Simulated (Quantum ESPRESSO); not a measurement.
Output of a Quantum ESPRESSO run (abridged):

```
     Message from routine setup:
     using ibrav=0 with symmetry is DISCOURAGED, use correct ibrav instead
     G-vector sticks info
     --------------------
     sticks:   dense  smooth     PW     G-vecs:    dense   smooth      PW
     Sum        2153    2153    601                90195    90195   13235

     bravais-lattice index     =            0
     lattice parameter (alat)  =      12.0317  a.u.
     unit-cell volume          =     851.7428 (a.u.)^3
     number of atoms/cell      =           14
     number of atomic types    =            3
     number of electrons       =        64.00
     number of Kohn-Sham states=           36
     kinetic-energy cutoff     =      85.0000  Ry
     charge density cutoff     =     340.0000  Ry
     scf convergence threshold =      1.0E-10
     mixing beta               =       0.4000
     number of iterations used =            8  plain     mixing
     Exchange-correlation= SLA  PW   NOGX NOGC
                           (   1   4   0   0   0   0   0)

     crystal axes: (cart. coord. in units of alat)
               a(1) = (   1.000000   0.000000   0.000000 )
               a(2) = (   0.000000   0.547272   0.000000 )
               a(3) = (  -0.481546   0.000000   0.893558 )

     reciprocal axes: (cart. coord. in units 2 pi/alat)
               b(1) = (  1.000000 -0.000000  0.538908 )
               b(2) = (  0.000000  1.827246 -0.000000 )
               b(3) = (  0.000000  0.000000  1.119122 )

     ./Y.upf
     Pseudo is Norm-conserving + core correction, Zval = 11.0
     Using radial grid of 1724 points,  6 beta functions with:

     ./H.upf
     Pseudo is Norm-conserving, Zval =  1.0
     Using radial grid of 1180 points,  3 beta functions with:

     ./O.upf
     Pseudo is Norm-conserving + core correction, Zval =  6.0
     Using radial grid of  926 points,  5 beta functions with:

     atomic species   valence    mass     pseudopotential
     Y                11.00    88.90580     Y ( 1.00)
     H                 1.00     1.00800     H ( 1.00)
     O                 6.00    15.99900     O ( 1.00)

      2 Sym. Ops. (no inversion) found

   Cartesian axes

     site n.     atom                  positions (alat units)
         1        Y      tau(   1) = (   0.0144075   0.2736359   0.6053766  )
         2        Y      tau(   2) = (   0.4934255   0.0000000   0.2934534  )
         3        H      tau(   3) = (   0.7798000   0.2736359   0.1239544  )
         4        H      tau(   4) = (   0.1967969   0.2736359   0.1201746  )
         5        H      tau(   5) = (   0.5198338   0.2736359   0.6204509  )
         6        H      tau(   6) = (  -0.2827905   0.0000000   0.7681650  )
         7        H      tau(   7) = (   0.3103988   0.0000000   0.7780566  )
         8        H      tau(   8) = (  -0.0093780   0.0000000   0.2756090  )
         9        O      tau(   9) = (   0.7518495   0.2736359   0.2742776  )
        10        O      tau(  10) = (   0.3434837   0.2736359   0.0776502  )
        11        O      tau(  11) = (   0.3953788   0.2736359   0.5315955  )
        12        O      tau(  12) = (  -0.2455950   0.0000000   0.6200220  )
        13        O      tau(  13) = (   0.1635198   0.0000000   0.8199913  )
        14        O      tau(  14) = (   0.1130050   0.0000000   0.3672702  )

     number of k points=    15
                       cart. coord. in units 2pi/alat
        k(    1) = (   0.0000000   0.0000000   0.0000000), wk =   0.0444444
        k(    2) = (   0.0000000   0.0000000   0.3730405), wk =   0.0888889
        k(    3) = (   0.0000000   0.3654492   0.0000000), wk =   0.0888889
        k(    4) = (   0.0000000   0.3654492   0.3730405), wk =   0.1777778
        k(    5) = (   0.0000000   0.7308983   0.0000000), wk =   0.0888889
        k(    6) = (   0.0000000   0.7308983   0.3730405), wk =   0.1777778
        k(    7) = (   0.3333333   0.0000000   0.1796361), wk =   0.0888889
        k(    8) = (   0.3333333   0.0000000   0.5526767), wk =   0.0888889
        k(    9) = (   0.3333333   0.0000000  -0.1934044), wk =   0.0888889
        k(   10) = (   0.3333333   0.3654492   0.1796361), wk =   0.1777778
        k(   11) = (   0.3333333   0.3654492   0.5526767), wk =   0.1777778
        k(   12) = (   0.3333333   0.3654492  -0.1934044), wk =   0.1777778
        k(   13) = (   0.3333333   0.7308983   0.1796361), wk =   0.1777778
        k(   14) = (   0.3333333   0.7308983   0.5526767), wk =   0.1777778
        k(   15) = (   0.3333333   0.7308983  -0.1934044), wk =   0.1777778

     Dense  grid:    90195 G-vectors     FFT dimensions: (  72,  40,  72)

     Initial potential from superposition of free atoms

     starting charge      63.9923, renormalised to      64.0000

     Self-consistent Calculation

     iteration #  1     ecut=    85.00 Ry     beta= 0.40
     Davidson diagonalization with overlap
     ethr =  1.00E-02,  avg # of iterations =  2.0

     total energy              =    -368.87763625 Ry
     estimated scf accuracy    <       2.69934999 Ry

     iteration #  2     ecut=    85.00 Ry     beta= 0.40
     Davidson diagonalization with overlap
     ethr =  4.22E-03,  avg # of iterations =  2.0

     total energy              =    -369.51908121 Ry
     estimated scf accuracy    <       0.12825323 Ry

     iteration #  3     ecut=    85.00 Ry     beta= 0.40
     Davidson diagonalization with overlap
     ethr =  2.00E-04,  avg # of iterations =  4.6

     total energy              =    -369.51183432 Ry
     estimated scf accuracy    <       0.04331889 Ry

   [... 9 blocks of this kind left out ...]

     iteration # 13     ecut=    85.00 Ry     beta= 0.40
     Davidson diagonalization with overlap
     ethr =  5.94E-12,  avg # of iterations =  2.0

     total energy              =    -369.52025388 Ry
     estimated scf accuracy    <          3.3E-09 Ry

     iteration # 14     ecut=    85.00 Ry     beta= 0.40
     Davidson diagonalization with overlap
     ethr =  5.14E-12,  avg # of iterations =  2.2

     End of self-consistent calculation

          k = 0.0000 0.0000 0.0000 ( 11279 PWs)   bands (ev):

   -34.5936 -34.5470 -15.1673 -15.0550 -14.8745 -14.7876 -14.4441 -14.3850
   -12.9050 -11.8620 -11.8539 -11.6533 -11.4146 -11.2901  -0.7902  -0.4470
    -0.2220   0.7540   0.7719   1.0210   1.9999   3.0059   3.2872   3.3805
     3.5226   3.6877   3.7987   3.8132   4.0449   4.4685   4.5274   5.1729
     8.7556  10.4513  11.1000  11.1701

          k = 0.0000 0.0000 0.3730 ( 11272 PWs)   bands (ev):

   -34.5925 -34.5482 -15.1874 -15.1282 -14.8683 -14.7512 -14.4380 -14.3911
   -12.6002 -11.9612 -11.8690 -11.7949 -11.4278 -11.2890  -0.6525  -0.5380
    -0.1651   0.6392   0.6802   0.9237   2.3569   3.0420   3.0720   3.2316
     3.3572   3.7996   3.9488   4.0572   4.1230   4.2723   4.4910   4.9277
     9.3616  10.8746  11.1220  11.4029

   [... 13 blocks of this kind left out ...]

     highest occupied, lowest unoccupied level (ev):     5.1729    8.7556

!    total energy              =    -369.52025388 Ry
     estimated scf accuracy    <          3.8E-11 Ry

     The total energy is the sum of the following terms:
     one-electron contribution =    -126.57328777 Ry
     hartree contribution      =      94.57213160 Ry
     xc contribution           =     -85.56707499 Ry
     ewald contribution        =    -251.95202272 Ry

     convergence has been achieved in  14 iterations

     Forces acting on atoms (cartesian axes, Ry/au):

     atom    1 type  1   force =    -0.00289338    0.00000000   -0.00186236
     atom    2 type  1   force =     0.00201495    0.00000000   -0.00000445
     atom    3 type  2   force =    -0.00068254    0.00000000   -0.00295451
     atom    4 type  2   force =    -0.00091198    0.00000000    0.00464563
     atom    5 type  2   force =     0.00470633    0.00000000    0.00342388
     atom    6 type  2   force =     0.00325465    0.00000000    0.00433177
     atom    7 type  2   force =     0.00059910    0.00000000   -0.00484801
     atom    8 type  2   force =    -0.00559683    0.00000000   -0.00281731
     atom    9 type  3   force =    -0.00684431    0.00000000    0.01150625
     atom   10 type  3   force =     0.01600367    0.00000000    0.00092454
     atom   11 type  3   force =    -0.00639583    0.00000000   -0.01101947
     atom   12 type  3   force =     0.00647984    0.00000000   -0.01183663
     atom   13 type  3   force =    -0.01559550    0.00000000   -0.00157318
     atom   14 type  3   force =     0.00586184    0.00000000    0.01208386

     Total force =     0.037156     Total SCF correction =     0.000002

          total   stress  (Ry/bohr**3)                   (kbar)     P=      -84.74
  -0.00059289   0.00000000   0.00000064          -87.22        0.00        0.09
   0.00000000  -0.00056854   0.00000000            0.00      -83.63        0.00
   0.00000064   0.00000000  -0.00056677            0.09        0.00      -83.37

   JOB DONE.
```

Reconstruct the input of this run.

Other spellings and defaults could give the same log, and not every line can be read from it. The input that was run (DFT, LDA (PW92), plane waves, PseudoDojo standard norm-conserving (LDA) pseudopotentials):

```fortran
&control
   calculation = 'scf'
   outdir = './tmp'
   pseudo_dir = './'
   tprnfor = .true.
   tstress = .true.
/
&system
   ibrav = 0
   nat = 14
   ntyp = 3
   ecutwfc = 85
   occupations = 'fixed'
   nbnd = 36
/
&electrons
   conv_thr = 1e-10
   mixing_beta = 0.4
/
ATOMIC_SPECIES
Y     88.9058  Y.upf
H      1.0080  H.upf
O     15.9990  O.upf
ATOMIC_POSITIONS alat
Y     0.01440751    0.27363588    0.60537657
Y     0.49342553    0.00000000    0.29345336
H     0.77979996    0.27363588    0.12395436
H     0.19679690    0.27363588    0.12017461
H     0.51983383    0.27363588    0.62045089
H    -0.28279051    0.00000000    0.76816496
H     0.31039878    0.00000000    0.77805664
H    -0.00937800    0.00000000    0.27560901
O     0.75184951    0.27363588    0.27427761
O     0.34348367    0.27363588    0.07765018
O     0.39537875    0.27363588    0.53159549
O    -0.24559502    0.00000000    0.62002199
O     0.16351983    0.00000000    0.81999132
O     0.11300503    0.00000000    0.36727019
K_POINTS automatic
3 5 3  0 0 0
CELL_PARAMETERS angstrom
   6.36691000     0.00000000     0.00000000
   0.00000000     3.48443000     0.00000000
  -3.06595900     0.00000000     5.68920300
```

The starting cell comes from a database of computed structures (which also holds hypothetical and non-ambient phases and stackings), without a prior relaxation at this level. With a pressure of about -8 GPa the cell is away from its equilibrium volume at this level.
